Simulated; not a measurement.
W interstitial in WN (P6_3/mmc). Level of theory: PBE, PAW (plane waves to 420 eV).

Input file:

Input:
```yaml
crystal:
  lattice:
    - [8.54815764, 0.0, 0.0]
    - [0.0, 9.87056224, 0.0]
    - [0.0, 0.0, 11.60815356]
  atoms:
    - { symbol: W, position: [0.0, 0.0, 0.0] }
    - { symbol: W, position: [0.0, 0.0, 0.25] }
    - { symbol: W, position: [0.1666666667, 0.25, 0.0] }
    - { symbol: W, position: [0.1666666667, 0.25, 0.25] }
    - { symbol: N, position: [0.0, 0.16668815, 0.375] }
    - { symbol: N, position: [0.0, 0.33331185, 0.125] }
    - { symbol: N, position: [0.1666666667, 0.08331185, 0.125] }
    - { symbol: N, position: [0.1666666667, 0.41668815, 0.375] }
    - { symbol: W, position: [0.0, 0.0, 0.5] }
    - { symbol: W, position: [0.0, 0.0, 0.75] }
    - { symbol: W, position: [0.1666666667, 0.25, 0.5] }
    - { symbol: W, position: [0.1666666667, 0.25, 0.75] }
    - { symbol: N, position: [0.0, 0.16668815, 0.875] }
    - { symbol: N, position: [0.0, 0.33331185, 0.625] }
    - { symbol: N, position: [0.1666666667, 0.08331185, 0.625] }
    - { symbol: N, position: [0.1666666667, 0.41668815, 0.875] }
    - { symbol: W, position: [0.0, 0.5, 0.0] }
    - { symbol: W, position: [0.0, 0.5, 0.25] }
    - { symbol: W, position: [0.1666666667, 0.75, 0.0] }
    - { symbol: W, position: [0.1666666667, 0.75, 0.25] }
    - { symbol: N, position: [0.0, 0.66668815, 0.375] }
    - { symbol: N, position: [0.0, 0.83331185, 0.125] }
    - { symbol: N, position: [0.1666666667, 0.58331185, 0.125] }
    - { symbol: N, position: [0.1666666667, 0.91668815, 0.375] }
    - { symbol: W, position: [0.0, 0.5, 0.5] }
    - { symbol: W, position: [0.0, 0.5, 0.75] }
    - { symbol: W, position: [0.1666666667, 0.75, 0.5] }
    - { symbol: W, position: [0.1666666667, 0.75, 0.75] }
    - { symbol: N, position: [0.0, 0.66668815, 0.875] }
    - { symbol: N, position: [0.0, 0.83331185, 0.625] }
    - { symbol: N, position: [0.1666666667, 0.58331185, 0.625] }
    - { symbol: N, position: [0.1666666667, 0.91668815, 0.875] }
    - { symbol: W, position: [0.3333333333, 0.0, 0.0] }
    - { symbol: W, position: [0.3333333333, 0.0, 0.25] }
    - { symbol: W, position: [0.5, 0.25, 0.0] }
    - { symbol: W, position: [0.5, 0.25, 0.25] }
    - { symbol: N, position: [0.3333333333, 0.16668815, 0.375] }
    - { symbol: N, position: [0.3333333333, 0.33331185, 0.125] }
    - { symbol: N, position: [0.5, 0.08331185, 0.125] }
    - { symbol: N, position: [0.5, 0.41668815, 0.375] }
    - { symbol: W, position: [0.3333333333, 0.0, 0.5] }
    - { symbol: W, position: [0.3333333333, 0.0, 0.75] }
    - { symbol: W, position: [0.5, 0.25, 0.5] }
    - { symbol: W, position: [0.5, 0.25, 0.75] }
    - { symbol: N, position: [0.3333333333, 0.16668815, 0.875] }
    - { symbol: N, position: [0.3333333333, 0.33331185, 0.625] }
    - { symbol: N, position: [0.5, 0.08331185, 0.625] }
    - { symbol: N, position: [0.5, 0.41668815, 0.875] }
    - { symbol: W, position: [0.3333333333, 0.5, 0.0] }
    - { symbol: W, position: [0.3333333333, 0.5, 0.25] }
    - { symbol: W, position: [0.5, 0.75, 0.0] }
    - { symbol: W, position: [0.5, 0.75, 0.25] }
    - { symbol: N, position: [0.3333333333, 0.66668815, 0.375] }
    - { symbol: N, position: [0.3333333333, 0.83331185, 0.125] }
    - { symbol: N, position: [0.5, 0.58331185, 0.125] }
    - { symbol: N, position: [0.5, 0.91668815, 0.375] }
    - { symbol: W, position: [0.3333333333, 0.5, 0.5] }
    - { symbol: W, position: [0.3333333333, 0.5, 0.75] }
    - { symbol: W, position: [0.5, 0.75, 0.5] }
    - { symbol: W, position: [0.5, 0.75, 0.75] }
    - { symbol: N, position: [0.3333333333, 0.66668815, 0.875] }
    - { symbol: N, position: [0.3333333333, 0.83331185, 0.625] }
    - { symbol: N, position: [0.5, 0.58331185, 0.625] }
    - { symbol: N, position: [0.5, 0.91668815, 0.875] }
    - { symbol: W, position: [0.6666666667, 0.0, 0.0] }
    - { symbol: W, position: [0.6666666667, 0.0, 0.25] }
    - { symbol: W, position: [0.8333333333, 0.25, 0.0] }
    - { symbol: W, position: [0.8333333333, 0.25, 0.25] }
    - { symbol: N, position: [0.6666666667, 0.16668815, 0.375] }
    - { symbol: N, position: [0.6666666667, 0.33331185, 0.125] }
    - { symbol: N, position: [0.8333333333, 0.08331185, 0.125] }
    - { symbol: N, position: [0.8333333333, 0.41668815, 0.375] }
    - { symbol: W, position: [0.6666666667, 0.0, 0.5] }
    - { symbol: W, position: [0.6666666667, 0.0, 0.75] }
    - { symbol: W, position: [0.8333333333, 0.25, 0.5] }
    - { symbol: W, position: [0.8333333333, 0.25, 0.75] }
    - { symbol: N, position: [0.6666666667, 0.16668815, 0.875] }
    - { symbol: N, position: [0.6666666667, 0.33331185, 0.625] }
    - { symbol: N, position: [0.8333333333, 0.08331185, 0.625] }
    - { symbol: N, position: [0.8333333333, 0.41668815, 0.875] }
    - { symbol: W, position: [0.6666666667, 0.5, 0.0] }
    - { symbol: W, position: [0.6666666667, 0.5, 0.25] }
    - { symbol: W, position: [0.8333333333, 0.75, 0.0] }
    - { symbol: W, position: [0.8333333333, 0.75, 0.25] }
    - { symbol: N, position: [0.6666666667, 0.66668815, 0.375] }
    - { symbol: N, position: [0.6666666667, 0.83331185, 0.125] }
    - { symbol: N, position: [0.8333333333, 0.58331185, 0.125] }
    - { symbol: N, position: [0.8333333333, 0.91668815, 0.375] }
    - { symbol: W, position: [0.6666666667, 0.5, 0.5] }
    - { symbol: W, position: [0.6666666667, 0.5, 0.75] }
    - { symbol: W, position: [0.8333333333, 0.75, 0.5] }
    - { symbol: W, position: [0.8333333333, 0.75, 0.75] }
    - { symbol: N, position: [0.6666666667, 0.66668815, 0.875] }
    - { symbol: N, position: [0.6666666667, 0.83331185, 0.625] }
    - { symbol: N, position: [0.8333333333, 0.58331185, 0.625] }
    - { symbol: N, position: [0.8333333333, 0.91668815, 0.875] }
    - { symbol: W, position: [0.166667, 0.416667, 0.125] }
  host:
    repeats: [3, 2, 2]
    atoms:
      - { symbol: W, position: [0.0, 0.0, 0.0] }
      - { symbol: W, position: [0.0, 0.0, 0.5] }
      - { symbol: W, position: [0.5, 0.5, 0.0] }
      - { symbol: W, position: [0.5, 0.5, 0.5] }
      - { symbol: N, position: [0.0, 0.3333763, 0.75] }
      - { symbol: N, position: [0.0, 0.6666237, 0.25] }
      - { symbol: N, position: [0.5, 0.1666237, 0.25] }
      - { symbol: N, position: [0.5, 0.8333763, 0.75] }
basis:
  ecutwfc: 420
  ecutrho_ratio: 4
  xc_grid: 2
kpoints:
  mp_grid: { grid: [4, 4, 3], shift: [0.5, 0.5, 0.0] }
hamiltonian:
  xc: pbe
  dispersion: none
  pseudopotentials: { kind: paw }
scf:
  n_extra_bands: 102
  occupations: { method: fermi_dirac, width: 0.05 }
relax:
  f_tol: 0.02
  max_steps: 90
checkpoint:
  write: qp0m0.run
  write_every: 1000
output:
  forces: true
```

Program output, shortened and rounded:

```
WARN the atoms were moved onto the symmetric positions of the space group found under crystal.symmetry.tolerance 1.0e-5 (fractional …
Relaxation: its limit of steps is 90 (relax.max_steps)
WARN dft: RAYON_NUM_THREADS=8 ignored (pool sized by the plan → 8); use --threads N
Pseudopotentials: kind: paw
Pseudopotential: W, paw, valence charge 14
Pseudopotential: N, paw, valence charge 5
Functional definition: PBE
Crystal: 97 atoms, lattice volume = 979.439 Å³
Basis set: ecut = 420 eV, 19139 PW (Γ), exchange–correlation on 120×144×160 points (8 copies of the dense FFT grid, shifted against one another)
Bands: 565, of which v1, the nominal top of the filled ones, is band 463 counted from 1 (462 counted from 0)
Symmetry: 4 space group operations
Space group: Pmm2 (ITA 25), of the structure as read, at distance tolerance 9.9e-5 Å
k-points: 8 of 48 (time reversal used)
Initial density: superposition of atomic densities (neutral atoms: chi_scale 0, normalization atom), corrected by the library's trained network
Initial wavefunctions: pseudopotential atomic-orbital guess
Eigensolver: davidson
Functional: x = pbe(κ = 0.804, μ = 0.219515), c = pbe(β = 0.066725)
SCF iter   1: F=—  HF=-527277.843031 eV  |F-HF|=—  |Δ(HF+E_count)|=         —  Δρ=1.19e-2  dr2=4.26e0  ethr=1.77e-3  ⟨swp⟩=6.0  Hψ=16550  notcnv=0  defer=422
all-band conjugate gradients solve this SCF's bands in a leaner and slower form, since memory is short
preconditioner: auto → Kerker (q_TF=auto, 2.703 Å⁻¹)
SCF iter   2: F=—  HF=-527277.499155 eV  |F-HF|=—  |Δ(HF+E_count)|=   3.44e-1  Δρ=6.56e-3  dr2=1.68e0  ethr=4.60e-4  ⟨swp⟩=1.2  Hψ=5202  notcnv=0  defer=428
SCF iter   3: F=—  HF=-527277.314379 eV  |F-HF|=—  |Δ(HF+E_count)|=   1.85e-1  Δρ=1.23e-3  dr2=7.71e-2  ethr=1.81e-4  ⟨swp⟩=2.0  Hψ=6108  notcnv=0  defer=448
SCF iter   4: F=—  HF=-527277.306263 eV  |F-HF|=—  |Δ(HF+E_count)|=   8.12e-3  Δρ=4.56e-4  dr2=6.49e-3  ethr=8.32e-6  ⟨swp⟩=2.0  Hψ=5788  notcnv=0  defer=448
SCF iter   5: F=—  HF=-527277.305504 eV  |F-HF|=—  |Δ(HF+E_count)|=   7.59e-4  Δρ=1.26e-4  dr2=5.57e-4  ethr=7.01e-7  ⟨swp⟩=2.0  Hψ=6187  notcnv=0  defer=490
SCF iter   6: F=—  HF=-527277.305458 eV  |F-HF|=—  |Δ(HF+E_count)|=   4.63e-5  Δρ=5.05e-5  dr2=3.82e-5  ethr=6.02e-8  ⟨swp⟩=2.0  Hψ=5986  notcnv=0  defer=490
SCF iter   7: F=-527277.305452 eV  HF=-527277.305453 eV  |F-HF|=1.79e-6  |Δ(HF+E_count)|=   4.47e-6  Δρ=1.18e-5  dr2=2.65e-6  ethr=1.08e-9  ⟨swp⟩=4.0  Hψ=13749  notcnv=0
SCF 1 converged in 7 iterations: F = -527277.305452 eV  dr2 = 2.65e-6
relax step   1: F+E_penalty+E_count = -527277.30545165 eV  Δ(F+E_penalty+E_count) = +0.000e0 eV  Δτ_max = 0.0000 Å  (7 SCF iters, dr2 threshold 1.00e-5 eV, accepted)
relax step   2: F+E_penalty+E_count = -527292.89258311 eV  Δ(F+E_penalty+E_count) = -1.559e1 eV  Δτ_max = 0.1949 Å  (6 SCF iters, dr2 threshold 1.00e-4 eV, accepted)
relax step   3: F+E_penalty+E_count = -527295.53271659 eV  Δ(F+E_penalty+E_count) = -2.640e0 eV  Δτ_max = 0.1167 Å  (6 SCF iters, dr2 threshold 1.00e-4 eV, accepted)
relax step   4: F+E_penalty+E_count = -527295.66968463 eV  Δ(F+E_penalty+E_count) = -1.370e-1 eV  Δτ_max = 0.0299 Å  (6 SCF iters, dr2 threshold 8.86e-5 eV, accepted)
relax step   5: F+E_penalty+E_count = -527295.66848375 eV  Δ(F+E_penalty+E_count) = +1.201e-3 eV  Δτ_max = 0.0540 Å  (6 SCF iters, dr2 threshold 5.26e-6 eV, rejected (line search))
relax step   6: F+E_penalty+E_count = -527295.70567442 eV  Δ(F+E_penalty+E_count) = -3.599e-2 eV  Δτ_max = 0.0263 Å  (7 SCF iters, accepted)
relax step   7: F+E_penalty+E_count = -527295.70945049 eV  Δ(F+E_penalty+E_count) = -3.776e-3 eV  Δτ_max = 0.0139 Å  (6 SCF iters, dr2 threshold 5.78e-7 eV, accepted)
relax step   8: F+E_penalty+E_count = -527295.71067346 eV  Δ(F+E_penalty+E_count) = -1.223e-3 eV  Δτ_max = 0.0063 Å  (6 SCF iters, dr2 threshold 5.22e-7 eV, accepted)
relax step   9: F+E_penalty+E_count = -527295.71085522 eV  Δ(F+E_penalty+E_count) = -1.818e-4 eV  Δτ_max = 0.0031 Å  (6 SCF iters, accepted)
the relaxation is at rest under the 4 symmetry operations that the run kept from its start: a minimum is not shown …
SCF converged after 6 iterations
Free energy (F): -527295.710855 eV
Harris-Foulkes:  -527295.710855 eV  (|F-HF|=1.63e-9)
Internal energy: -527295.400485 eV  (E = F + TS)
E sigma→0 (E₀):  -527295.555670 eV
Entropy (-TS):   -0.310370 eV (-3.200 meV/atom)
Fermi energy:    22.671193 eV
--- Per-component energies (eV) ---
  E_band       = -1810.369889
  E_kinetic    = 28606.729326
  E_local      = -33569.835959  (includes V_loc(G=0)·N_el)
  E_nonlocal   = 2212.692996
  E_hartree    = 11734.628567
  E_xc         = -16035.990088
  E_vxc        = -15468.484354  (∫ρ·V_xc dr)
  E_paw        = -425683.894128  (= ΣΔE_a)
  E_vpaw       = -7060.730602  (= ΣTr[D̂ρ^β])
  E_aug_tail   = 0.001550  (compensation charges beyond the density's cutoff)
  E_ewald      = -94559.732748
  E_smearing   = -0.310370  (= −TS)
  E_closure    = -0.000000  (closes the sum)
  Σ components = -527295.710855   (vs F -527295.710855, Δ=0.00e0)
  [band-id]    e_kinetic+e_local+e_nonlocal+2·e_hartree+e_vxc+e_vpaw+e_augmentation_tail = -1810.369910   (vs E_band -1810.369889, Δ=-2.10e-5)
--- Band table ---
  band table: none
--- Relaxed structure (9 steps of the walk, 8 accepted, 0 SCFs on fresh bases) ---
  F+E_penalty+E_count = -527295.71085522 eV 
  atoms:
    - { symbol: W, position: [-0.003646, -0.001072, -0.000991] }
    - { symbol: W, position: [-0.003646, -0.001072, 0.250991] }
    - { symbol: W, position: [0.166667, 0.223458, -0.015986] }
    - { symbol: W, position: [0.166667, 0.223458, 0.265986] }
    - { symbol: N, position: [-0.005726, 0.165148, 0.380619] }
    - { symbol: N, position: [-0.026032, 0.316420, 0.125] }
    - { symbol: N, position: [0.166667, 0.080146, 0.125] }
    - { symbol: N, position: [0.166667, 0.417702, 0.377587] }
    - { symbol: W, position: [-0.002149, -0.001012, 0.501618] }
    - { symbol: W, position: [-0.002149, -0.001012, 0.748382] }
    - { symbol: W, position: [0.166667, 0.251741, 0.503131] }
    - { symbol: W, position: [0.166667, 0.251741, 0.746869] }
    - { symbol: N, position: [-0.005726, 0.165148, 0.869381] }
    - { symbol: N, position: [0.001266, 0.333544, 0.625] }
    - { symbol: N, position: [0.166667, 0.082097, 0.625] }
    - { symbol: N, position: [0.166667, 0.417702, 0.872413] }
    - { symbol: W, position: [-0.023368, 0.514988, -0.017520] }
    - { symbol: W, position: [-0.023368, 0.514988, 0.267520] }
    - { symbol: W, position: [0.166667, 0.758101, -0.001747] }
    - { symbol: W, position: [0.166667, 0.758101, 0.251747] }
    - { symbol: N, position: [0.002017, 0.673984, 0.380305] }
    - { symbol: N, position: [-0.002786, 0.835657, 0.125] }
    - { symbol: N, position: [0.166667, 0.612497, 0.125] }
    - { symbol: N, position: [0.166667, 0.920994, 0.379480] }
    - { symbol: W, position: [0.001300, 0.498920, 0.503193] }
    - { symbol: W, position: [0.001300, 0.498920, 0.746807] }
    - { symbol: W, position: [0.166667, 0.754103, 0.501924] }
    - { symbol: W, position: [0.166667, 0.754103, 0.748076] }
    - { symbol: N, position: [0.002017, 0.673984, 0.869695] }
    - { symbol: N, position: [-0.001443, 0.833381, 0.625] }
    - { symbol: N, position: [0.166667, 0.584504, 0.625] }
    - { symbol: N, position: [0.166667, 0.920994, 0.870520] }
    - { symbol: W, position: [0.336979, -0.001072, -0.000991] }
    - { symbol: W, position: [0.336979, -0.001072, 0.250991] }
    - { symbol: W, position: [0.503966, 0.244886, -0.002230] }
    - { symbol: W, position: [0.503966, 0.244886, 0.252230] }
    - { symbol: N, position: [0.339059, 0.165148, 0.380619] }
    - { symbol: N, position: [0.359365, 0.316420, 0.125] }
    - { symbol: N, position: [0.500325, 0.079717, 0.125] }
    - { symbol: N, position: [0.503321, 0.412444, 0.378471] }
    - { symbol: W, position: [0.335482, -0.001012, 0.501618] }
    - { symbol: W, position: [0.335482, -0.001012, 0.748382] }
    - { symbol: W, position: [0.501430, 0.250773, 0.501936] }
    - { symbol: W, position: [0.501430, 0.250773, 0.748064] }
    - { symbol: N, position: [0.339059, 0.165148, 0.869381] }
    - { symbol: N, position: [0.332067, 0.333544, 0.625] }
    - { symbol: N, position: [0.501777, 0.083289, 0.625] }
    - { symbol: N, position: [0.503321, 0.412444, 0.871529] }
    - { symbol: W, position: [0.356701, 0.514988, -0.017520] }
    - { symbol: W, position: [0.356701, 0.514988, 0.267520] }
    - { symbol: W, position: [0.501578, 0.750355, -0.000211] }
    - { symbol: W, position: [0.501578, 0.750355, 0.250211] }
    - { symbol: N, position: [0.331316, 0.673984, 0.380305] }
    - { symbol: N, position: [0.336120, 0.835657, 0.125] }
    - { symbol: N, position: [0.500707, 0.581278, 0.125] }
    - { symbol: N, position: [0.501085, 0.916155, 0.374560] }
    - { symbol: W, position: [0.332033, 0.498920, 0.503193] }
    - { symbol: W, position: [0.332033, 0.498920, 0.746807] }
    - { symbol: W, position: [0.501561, 0.751603, 0.500970] }
    - { symbol: W, position: [0.501561, 0.751603, 0.749030] }
    - { symbol: N, position: [0.331316, 0.673984, 0.869695] }
    - { symbol: N, position: [0.334776, 0.833381, 0.625] }
    - { symbol: N, position: [0.499950, 0.585115, 0.625] }
    - { symbol: N, position: [0.501085, 0.916155, 0.875440] }
    - { symbol: W, position: [0.666667, 0.003264, -0.001585] }
    - { symbol: W, position: [0.666667, 0.003264, 0.251585] }
    - { symbol: W, position: [0.829368, 0.244886, -0.002230] }
    - { symbol: W, position: [0.829368, 0.244886, 0.252230] }
    - { symbol: N, position: [0.666667, 0.163300, 0.382077] }
    - { symbol: N, position: [0.666667, 0.329534, 0.125] }
    - { symbol: N, position: [0.833008, 0.079717, 0.125] }
    - { symbol: N, position: [0.830012, 0.412444, 0.378471] }
    - { symbol: W, position: [0.666667, -0.003285, 0.501191] }
    - { symbol: W, position: [0.666667, -0.003285, 0.748809] }
    - { symbol: W, position: [0.831903, 0.250773, 0.501936] }
    - { symbol: W, position: [0.831903, 0.250773, 0.748064] }
    - { symbol: N, position: [0.666667, 0.163300, 0.867923] }
    - { symbol: N, position: [0.666667, 0.335427, 0.625] }
    - { symbol: N, position: [0.831557, 0.083289, 0.625] }
    - { symbol: N, position: [0.830012, 0.412444, 0.871529] }
    - { symbol: W, position: [0.666667, 0.495312, 0.000387] }
    - { symbol: W, position: [0.666667, 0.495312, 0.249613] }
    - { symbol: W, position: [0.831755, 0.750355, -0.000211] }
    - { symbol: W, position: [0.831755, 0.750355, 0.250211] }
    - { symbol: N, position: [0.666667, 0.666145, 0.376920] }
    - { symbol: N, position: [0.666667, 0.834736, 0.125] }
    - { symbol: N, position: [0.832627, 0.581278, 0.125] }
    - { symbol: N, position: [0.832248, 0.916155, 0.374560] }
    - { symbol: W, position: [0.666667, 0.500618, 0.501891] }
    - { symbol: W, position: [0.666667, 0.500618, 0.748109] }
    - { symbol: W, position: [0.831773, 0.751603, 0.500970] }
    - { symbol: W, position: [0.831773, 0.751603, 0.749030] }
    - { symbol: N, position: [0.666667, 0.666145, 0.873080] }
    - { symbol: N, position: [0.666667, 0.831895, 0.625] }
    - { symbol: N, position: [0.833384, 0.585115, 0.625] }
    - { symbol: N, position: [0.832248, 0.916155, 0.875440] }
    - { symbol: W, position: [0.166667, 0.417441, 0.125] }
```
